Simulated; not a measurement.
## Worked sum: surface energy of the Sn(100) slab, the mean of its two faces

This concerns the surface energy of the Sn(100) slab, the mean of its two faces. Reaction: 16 Sn (white tin) → cell A.

A: a slab of Sn (white tin, I4₁/amd) cut along (100), 16 atoms, rectangular cell of 5.95 × 3.22 Å (19.1 Å²), symmetry Pmna, 20.6 Å thick under 16 Å of vacuum, in-plane vectors held at the crystal's; planes from bottom to top: Sn2 × 8; all atoms within 0.5 Å of the crystal's sites, so no reconstruction; spin state with PBE: run without spin.

The program with PAW potentials; structures come from PBE relaxations, nuclei static, no net charge. The program runs with its PAW set soft_1. A dispersion term (D3(BJ), or D4 for r2SCAN) was computed beside these levels and is taken off wherever the name lacks it. Spin-orbit coupling is left out.

Total energies of the cells in eV, at zero smearing width. They compare only within one column; the weights balance every element.

| cell | atoms | weight | PBE |
|---|---|---|---|
| A: Sn(100) slab | 16 | +1 | -96387.03426 |
| Sn (white tin) | 2 | −8 | -12048.49151 |

PBE: (-96387.03426) − 8 × (-12048.49151) = 0.8978 eV; dividing by 2 × 19.124 Å² and converting at 16.022 J/m² per eV/Å² gives 0.38 J/m².
